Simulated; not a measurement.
The slab is Si(100) 2x1 dimer surface, one row of 4 dimers, 5 layers, bottom layer H-capped and fixed, every top atom capped by H; cell 7.7 x 15.3 Å; two neighbouring H replaced by NH2; about 5 Å thick over the host's atoms, 24 atoms held; the lower dihydride is canted and the layers over it are shifted sideways by a few tenths of an Å, alike in all states. Level of theory: PBE-D3(BJ) (plane waves to 420 eV, PAW). Sampling: 2x1x1 k points. The slab states were run without spin polarisation. A thicker slab, a larger cell or a denser mesh can move such energies by a tenth of an eV or more. Each barrier is the saddle point's height over the relaxed start (climbing-image NEB, finished by a saddle search where needed); no vibrational corrections are included. The saddle order is not shown. The ends were relaxed from one prepared geometry each.

The reaction: NH3 attacks the fragment of TMA (twice exchanged) and alkane forms. It starts from the surface left by an earlier step (the surface fragment of TMA exchanges a second ligand with a neighbouring N-H group), after CH4 has left. Bonds to break: Al(a0)-C(a5), N(c0)-H(c1). Bonds to form or keep: Al(a0)-N(c0), C(a5)-H(c1).

Relaxed start, atoms near the reaction:

```
atom    x (Å)   y (Å)   z (Å)
------  -----  ------  ------
Si(32)  9.278   8.300   7.736
Si(33)  9.347  12.151   7.541
Si(34)  4.139   8.300   7.736
Si(35)  4.069  12.152   7.540
Si(36)  8.720  10.182   6.412
Si(38)  4.696  10.182   6.411
H(60)   8.887  12.192   8.981
H(61)   4.527  12.194   8.981
N(62)   5.023   8.255   9.228
H(64)   4.563   7.628   9.895
N(65)   8.395   8.254   9.229
H(67)   8.858   7.632   9.898
Al(a0)  6.709   8.629   9.940
C(a5)   6.710   8.145  11.856
H(a6)   5.822   8.521  12.387
H(a7)   6.716   7.053  12.001
H(a8)   7.593   8.531  12.389
N(c0)   6.713  10.648   9.872
H(c1)   6.721  11.013  10.828
H(c2)   7.541  11.045   9.405
H(c3)   5.881  11.048   9.416
```

Problem. Predict the barrier and the reaction energy of this step.

Solution. Barrier 1.35 eV forward and 0.98 eV back, reaction energy +0.37 eV (the top comes from a saddle search started at the highest image of an unfinished band).

Problem. How long are the bonds that change, at the top of the path?

Solution. 
```json
[
 {"pair": "Al(a0)-C(a5)", "start (Å)": "1.98", "top (Å)": "2.17", "end (Å)": "3.22"},
 {"pair": "Al(a0)-N(c0)", "start (Å)": "2.02", "top (Å)": "1.87", "end (Å)": "1.76"},
 {"pair": "C(a5)-H(c1)", "start (Å)": "3.05", "top (Å)": "1.43", "end (Å)": "1.10"},
 {"pair": "N(c0)-H(c1)", "start (Å)": "1.02", "top (Å)": "1.38", "end (Å)": "3.13"}
]
```

Here TMA is trimethylaluminium monomer, Al(CH3)3.
